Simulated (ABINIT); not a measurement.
A relaxation of the atoms of zincblende AlN (not the stable wurtzite phase; R3m once one atom is displaced, 2 atoms in the cell) with ABINIT.

Level of theory: PBEsol, norm-conserving pseudopotentials (PseudoDojo nc-sr-04 PBEsol standard) (plane waves; ABINIT).

This input was run:

```
# AlN, PseudoDojo nc-sr-04 PBEsol standard
pp_dirpath "./"
pseudos "Al.upf, N.upf"
acell 3*1.0
rprim
         0.0000000000    4.1591927140    4.1591927140
         4.1591927140   -0.0000000000    4.1591927140
         4.1591927140    4.1591927140   -0.0000000000
natom 2
ntypat 2
znucl 13 7
typat 1 2
xred
         0.0196740000    0.0196740000    0.0196740000
         0.2500000000    0.2500000000    0.2500000000
ecut 42 Ha
occopt 3
tsmear 0.05 eV
nband 9
kptopt 1
ngkpt 8 8 8
nshiftk 1
shiftk 0 0 0
nstep 60
tolvrs 1.0e-10
ionmov 3
ntime 40
tolmxf 0.00389
prtwf 0
prtden 0
```

The program printed (abridged):

```
--- !BeginCycle
solver: {iscf: 7, nstep: 60, nline: 4, wfoptalg: 0, }
tolerances: {tolvrs: 1.00E-10, }
...

     iter   Etot(hartree)      deltaE(h)  residm     vres2
 ETOT  1  -12.591246307162    -1.259E+01 2.035E-01 7.391E+02
 ETOT  2  -12.627393882893    -3.615E-02 8.685E-03 5.982E+02
 ETOT  3  -12.755604595062    -1.282E-01 4.039E-03 1.475E+00
 ETOT  4  -12.755825812826    -2.212E-04 2.497E-03 1.315E-02
 ETOT  5  -12.755827117704    -1.305E-06 4.545E-04 7.467E-04
 ETOT  6  -12.755827197169    -7.947E-08 5.631E-04 2.824E-05
 ETOT  7  -12.755827199413    -2.243E-09 1.387E-04 6.726E-07
 ETOT  8  -12.755827199551    -1.386E-10 4.297E-04 8.161E-08
 ETOT  9  -12.755827199570    -1.835E-11 1.200E-04 3.144E-09
 ETOT 10  -12.755827199571    -1.156E-12 5.170E-04 6.857E-12
 At SCF step   10       vres2   =  6.86E-12 < tolvrs=  1.00E-10 =>converged.

 Cartesian components of stress tensor (hartree/bohr^3)
  sigma(1 1)=  1.46131132E-07  sigma(3 2)= -2.75584998E-04
  sigma(2 2)=  1.46131132E-07  sigma(3 1)= -2.75584998E-04
  sigma(3 3)=  1.46131132E-07  sigma(2 1)= -2.75584998E-04

---OUTPUT-----------------------------------------------------------------------

 Cartesian coordinates (xcart) [bohr]
  1.63655914910472E-01  1.63655914910472E-01  1.63655914910472E-01
  2.07959635700000E+00  2.07959635700000E+00  2.07959635700000E+00
 Reduced coordinates (xred)
  1.96740000000000E-02  1.96740000000000E-02  1.96740000000000E-02
  2.50000000000000E-01  2.50000000000000E-01  2.50000000000000E-01
 Cartesian forces (fcart) [Ha/bohr]; max,rms= 3.36499E-02 3.36499E-02 (free atoms)
   [... lines left out ...]
 At Broyd/MD step   3, gradients are converged :
 Fermi (or HOMO) energy (hartree) =   0.27151   Average Vxc (hartree)=  -0.39724
total_energy        : -1.27631701979942E+01
   [... lines left out ...]
...

     1       -0.010004287033     -0.010004287033     -0.010004287033
     2        0.010004287033      0.010004287033      0.010004287033

-Cartesian components of stress tensor (GPa)         [Pressure= -3.3383E+00 GPa]
- sigma(1 1)=  3.33828445E+00  sigma(3 2)=  9.19601259E-02
- sigma(2 2)=  3.33828445E+00  sigma(3 1)=  9.19601259E-02
- sigma(3 3)=  3.33828445E+00  sigma(2 1)=  9.19601259E-02

 Calculation completed.
```

The run converged. 

Summary of the result:
| Item | Value |
|---|---|
| Free energy E − TS | -347.30 eV |
| Top of the valence band (on the code's own zero) | 5.51 eV |
| Gap on the k-point mesh | 3.17 eV |
| Pressure | -3.34 GPa |
| Largest force (vector length) | 0.035 eV/Å |
| Relaxation steps | 3 |

The starting cell has typed, rounded lattice constants, without a prior relaxation at this level. Its lattice was rescaled by up to half a per cent. For this run, on top of that: one atom moved by 0.15 angstrom. The relaxation keeps the symmetry of its start, so its end need not be a minimum.

Cost on one core of a shared machine: roughly 2 min.
